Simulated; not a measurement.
Starting geometry of a relaxation of a model of amorphous Si₂₀Ti₄O₄₈, as a machine-learned potential (CHGNet) left it. It is a model cell: composition and starting density were chosen by hand, and all elements were melted together.

```yaml
crystal:
  lattice:
    - [10.26229, 0.00000, 0.00000]
    - [0.00000, 10.26229, 0.00000]
    - [0.00000, 0.00000, 10.26229]
  atoms:
    - { symbol: Si, position: [0.73956, 0.98255, 0.29418] }
    - { symbol: Si, position: [0.11670, 0.77760, 0.76429] }
    - { symbol: Si, position: [0.65959, 0.51801, 0.20676] }
    - { symbol: Si, position: [0.81535, 0.25149, 0.15612] }
    - { symbol: Si, position: [0.75023, 0.68004, 0.60241] }
    - { symbol: Si, position: [0.45533, 0.12991, 0.89921] }
    - { symbol: Si, position: [0.17150, 0.52360, 0.93763] }
    - { symbol: Si, position: [0.08142, 0.39534, 0.18906] }
    - { symbol: Si, position: [0.43301, 0.25336, 0.63349] }
    - { symbol: Si, position: [0.26615, 0.83720, 0.38183] }
    - { symbol: Si, position: [0.75935, 0.14802, 0.87612] }
    - { symbol: Si, position: [0.85531, 0.85776, 0.83130] }
    - { symbol: Si, position: [0.55923, 0.49313, 0.71549] }
    - { symbol: Si, position: [0.28866, 0.17324, 0.16029] }
    - { symbol: Si, position: [0.17198, 0.36632, 0.68136] }
    - { symbol: Si, position: [0.35492, 0.85077, 0.88687] }
    - { symbol: Si, position: [0.45743, 0.06320, 0.39548] }
    - { symbol: Si, position: [0.93473, 0.20474, 0.63363] }
    - { symbol: Si, position: [0.45690, 0.58454, 0.97857] }
    - { symbol: Si, position: [0.16669, 0.90274, 0.12542] }
    - { symbol: Ti, position: [0.97390, 0.47543, 0.47670] }
    - { symbol: Ti, position: [0.97449, 0.89309, 0.51438] }
    - { symbol: Ti, position: [0.85430, 0.76486, 0.11878] }
    - { symbol: Ti, position: [0.49240, 0.63406, 0.46168] }
    - { symbol: O, position: [0.11760, 0.88723, 0.41296] }
    - { symbol: O, position: [0.77945, 0.99116, 0.86493] }
    - { symbol: O, position: [0.90447, 0.31304, 0.51855] }
    - { symbol: O, position: [0.38698, 0.18339, 0.76755] }
    - { symbol: O, position: [0.07012, 0.47858, 0.05217] }
    - { symbol: O, position: [0.09704, 0.48194, 0.60044] }
    - { symbol: O, position: [0.95412, 0.05473, 0.58345] }
    - { symbol: O, position: [0.51137, 0.48798, 0.86541] }
    - { symbol: O, position: [0.06544, 0.48338, 0.32191] }
    - { symbol: O, position: [0.26805, 0.82939, 0.22361] }
    - { symbol: O, position: [0.45328, 0.97290, 0.88450] }
    - { symbol: O, position: [0.95983, 0.29601, 0.19792] }
    - { symbol: O, position: [0.05729, 0.76552, 0.61887] }
    - { symbol: O, position: [0.78650, 0.61604, 0.19508] }
    - { symbol: O, position: [0.23535, 0.87534, 0.98681] }
    - { symbol: O, position: [0.30108, 0.33328, 0.59316] }
    - { symbol: O, position: [0.01934, 0.84185, 0.13332] }
    - { symbol: O, position: [0.48084, 0.15609, 0.52028] }
    - { symbol: O, position: [0.82234, 0.75018, 0.94431] }
    - { symbol: O, position: [0.01285, 0.88283, 0.83012] }
    - { symbol: O, position: [0.37456, 0.17919, 0.02624] }
    - { symbol: O, position: [0.36047, 0.94854, 0.44299] }
    - { symbol: O, position: [0.69956, 0.56738, 0.70433] }
    - { symbol: O, position: [0.80861, 0.80572, 0.68501] }
    - { symbol: O, position: [0.82969, 0.20885, 0.00391] }
    - { symbol: O, position: [0.20455, 0.41232, 0.82938] }
    - { symbol: O, position: [0.73814, 0.88877, 0.16407] }
    - { symbol: O, position: [0.45573, 0.56932, 0.62078] }
    - { symbol: O, position: [0.30687, 0.55083, 0.01643] }
    - { symbol: O, position: [0.78103, 0.12876, 0.24941] }
    - { symbol: O, position: [0.17496, 0.06065, 0.15257] }
    - { symbol: O, position: [0.83901, 0.90878, 0.39490] }
    - { symbol: O, position: [0.85941, 0.61077, 0.50894] }
    - { symbol: O, position: [0.21748, 0.31248, 0.18686] }
    - { symbol: O, position: [0.59369, 0.99654, 0.35290] }
    - { symbol: O, position: [0.60572, 0.17793, 0.90006] }
    - { symbol: O, position: [0.56080, 0.34519, 0.65936] }
    - { symbol: O, position: [0.11218, 0.64763, 0.85796] }
    - { symbol: O, position: [0.70804, 0.36830, 0.17716] }
    - { symbol: O, position: [0.58108, 0.52613, 0.34675] }
    - { symbol: O, position: [0.07603, 0.24138, 0.69731] }
    - { symbol: O, position: [0.45404, 0.73279, 0.92310] }
    - { symbol: O, position: [0.62820, 0.73729, 0.51655] }
    - { symbol: O, position: [0.32947, 0.69904, 0.42774] }
    - { symbol: O, position: [0.81992, 0.21277, 0.74419] }
    - { symbol: O, position: [0.27028, 0.82489, 0.75311] }
    - { symbol: O, position: [0.39126, 0.14686, 0.27829] }
    - { symbol: O, position: [0.55184, 0.56773, 0.10151] }
```

Calculation: PBE, scalar-relativistic without spin-orbit coupling (plane waves to 420 eV, PAW). Sampling: the zone centre alone; Fermi-Dirac width 0.02 eV; no spin polarisation. The cell may change its volume and shape.

Cut-offs for bonds: Si-Si 2.60 Å, Si-Ti 2.78 Å, Si-O 1.88 Å, Ti-Ti 3.12 Å, Ti-O 2.49 Å, O-O 1.58 Å. Two cations that share two anions don't count as bonded, nor two that share one unless they lie closer than Si-Si 2.38 Å, Si-Ti 2.71 Å, Ti-Ti 3.04 Å.

### Question
What does the relaxation do?

### Answer
The energy falls by 10 meV/atom in 14 steps, and the largest force component goes from 0.40 to 0.012 eV/Å. The calculation finished and met its thresholds. The volume changes by +1.3 %, to 1095.4 Å³ (the energy change holds a step of up to some meV/atom where a fresh plane-wave basis is taken at the new cell). Stress components of up to 0.0 GPa stay. Mean coordination at one set of cut-offs (metal atoms count anions alone where O, N, F or Cl are present): Si 4.00 to 4.00, Ti 4.00 to 4.00, O 2.00 to 2.00.

### Question
Which 6 atoms move most, and how (Å, apart from the cell's own change and a common shift)?

### Answer

| atom | dx | dy | dz |
|---|---|---|---|
| O42 | -0.07 | 0.44 | -0.58 |
| O28 | 0.23 | -0.39 | -0.48 |
| O45 | -0.35 | -0.10 | -0.50 |
| O71 | 0.10 | -0.13 | -0.56 |
| O68 | 0.09 | 0.47 | 0.31 |
| O46 | -0.16 | 0.47 | -0.13 |
